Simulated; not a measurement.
Cell and atoms of amorphous Si$_{24}$O$_{49}$Be: The frame is taken from the quench, at a set temperature of 300 K (mean kinetic temperature of the stretch 355 K), run with the CHGNet potential and a short-range wall. O atoms were pushed apart under 1.9 Å during the dynamics, to hinder bonds among them. The volume is set by the preparation, not predicted. It is a model cell: composition and starting density were chosen by hand, and all elements were melted together. The stretch lasted under a few ps.

```
BeO49Si24
1.0
   10.33926     0.00000     0.00000
    0.00000    10.33926     0.00000
    0.00000     0.00000    10.33926
Si O Be
24 49 1
Direct
  0.24914   0.71446   0.47878
  0.87279   0.66618   0.13757
  0.81051   0.14416   0.57619
  0.49174   0.85089   0.53942
  0.11894   0.30780   0.88498
  0.74189   0.43564   0.63399
  0.63145   0.31404   0.04837
  0.38166   0.40419   0.01972
  0.50414   0.34294   0.28373
  0.94293   0.56269   0.85081
  0.65375   0.04843   0.96345
  0.52609   0.86976   0.81046
  0.38954   0.70322   0.04165
  0.15215   0.68874   0.20679
  0.16592   0.46110   0.38291
  0.87461   0.19399   0.01851
  0.88713   0.46337   0.37705
  0.09575   0.09446   0.66524
  0.46896   0.04780   0.33965
  0.19893   0.14977   0.39150
  0.74377   0.85815   0.63677
  0.03518   0.79985   0.68335
  0.61341   0.82874   0.16292
  0.91338   0.17148   0.30834
  0.83307   0.50052   0.75489
  0.25405   0.34207   0.96229
  0.64031   0.79945   0.52463
  0.86359   0.60124   0.98629
  0.06252   0.11649   0.33195
  0.75131   0.75168   0.18793
  0.02313   0.22716   0.97778
  0.47577   0.00060   0.48740
  0.81976   0.10839   0.42013
  0.16119   0.52987   0.24092
  0.53415   0.19225   0.33720
  0.50555   0.70358   0.14225
  0.65849   0.90355   0.02718
  0.02619   0.48007   0.45095
  0.66925   0.81594   0.76907
  0.81035   0.07384   0.93499
  0.39837   0.76190   0.45625
  0.16678   0.76218   0.34830
  0.43625   0.79391   0.92118
  0.42947   0.84816   0.68215
  0.48687   0.43555   0.40070
  0.00715   0.70015   0.80550
  0.89018   0.80125   0.61844
  0.55910   0.02375   0.84078
  0.59188   0.49597   0.64226
  0.77839   0.31729   0.00225
  0.19188   0.09229   0.54210
  0.07295   0.94752   0.72843
  0.05485   0.44751   0.84849
  0.63170   0.37910   0.19787
  0.52414   0.37024   0.94542
  0.16140   0.75155   0.60019
  0.26040   0.55315   0.47130
  0.74448   0.27906   0.62164
  0.25318   0.74469   0.10119
  0.95108   0.14183   0.62944
  0.87646   0.55243   0.25008
  0.53793   0.92944   0.25727
  0.89154   0.32244   0.32171
  0.31533   0.06976   0.30664
  0.78062   0.49158   0.48382
  0.87980   0.12197   0.16525
  0.38626   0.35921   0.17078
  0.73595   0.01603   0.62756
  0.15538   0.21289   0.76013
  0.35801   0.55803   0.98812
  0.01274   0.73011   0.14526
  0.20602   0.30554   0.38879
  0.59883   0.15758   0.06155
  0.54137   0.48651   0.51822
```

These are PBE, scalar-relativistic without spin-orbit coupling (plane waves to 420 eV, PAW) values and carry that method's errors. Sampling: the zone centre alone; Fermi-Dirac width 0.02 eV; no spin polarisation.

Task: What static pressure (without the ions' kinetic part) does the frame have on this sampling and cutoff?

Result: 0.04 GPa

Task: Predict the force on each atom.

Result: 
```csv
atom,Fx,Fy,Fz
Si1,-0.55,-1.65,-2.17
Si2,-0.64,-2.25,-0.27
Si3,-1.42,-1.40,-1.48
Si4,0.19,1.58,-0.52
Si5,1.41,0.32,-0.60
Si6,0.05,2.56,0.72
Si7,-0.89,0.19,1.36
Si8,0.25,1.37,-0.76
Si9,-0.10,-1.52,-1.30
Si10,-0.52,-0.19,0.32
Si11,0.91,-1.29,0.25
Si12,-1.64,-0.73,0.58
Si13,0.01,-0.89,-2.12
Si14,-0.56,0.18,0.97
Si15,0.91,-0.20,0.94
Si16,1.02,-1.92,0.82
Si17,1.09,1.78,-0.76
Si18,0.26,0.50,1.20
Si19,-0.05,0.71,0.07
Si20,1.18,-1.29,0.34
Si21,-0.23,0.02,-0.95
Si22,0.15,-0.17,1.09
Si23,0.07,-1.36,-1.61
Si24,0.72,-1.73,0.84
O25,-1.30,-0.79,-1.96
O26,-1.36,-1.52,-1.08
O27,0.84,0.36,0.42
O28,0.36,0.14,0.99
O29,-2.11,-0.03,-0.97
O30,-0.65,0.77,0.27
O31,-1.09,-0.29,0.56
O32,0.51,-0.62,0.79
O33,-0.07,0.57,-0.08
O34,0.19,0.58,-1.18
O35,-0.53,0.46,-0.74
O36,2.27,1.56,1.30
O37,-0.97,-0.20,1.43
O38,-0.45,0.03,0.18
O39,0.43,-0.67,0.53
O40,-0.65,0.89,-0.56
O41,-1.32,-1.12,-0.32
O42,0.46,-0.30,0.00
O43,0.56,0.85,-0.83
O44,1.09,0.55,1.61
O45,-0.14,0.81,0.82
O46,0.69,0.07,-0.57
O47,-0.50,0.36,-0.64
O48,-0.88,0.06,-0.16
O49,2.23,-0.77,1.99
O50,1.45,0.63,-0.53
O51,0.51,0.09,-0.69
O52,0.40,0.66,-0.15
O53,-0.33,0.44,0.37
O54,0.26,-0.39,-1.79
O55,-0.40,0.08,1.28
O56,-0.76,0.38,0.72
O57,0.16,0.46,0.33
O58,-0.17,-0.07,0.21
O59,-0.53,0.56,0.64
O60,2.16,0.56,0.76
O61,-0.30,0.42,-0.43
O62,0.44,0.36,-0.20
O63,0.07,-1.17,-0.74
O64,-1.29,0.89,0.68
O65,-1.04,-0.23,1.83
O66,-0.48,1.04,-1.49
O67,0.75,-0.32,1.05
O68,-0.16,-0.35,0.54
O69,-0.63,-0.53,0.26
O70,0.73,-0.30,0.49
O71,0.88,0.65,0.13
O72,0.65,1.80,-0.11
O73,-0.22,0.08,-0.08
Be74,-1.36,-0.10,-1.87
```
(forces in eV/Å)
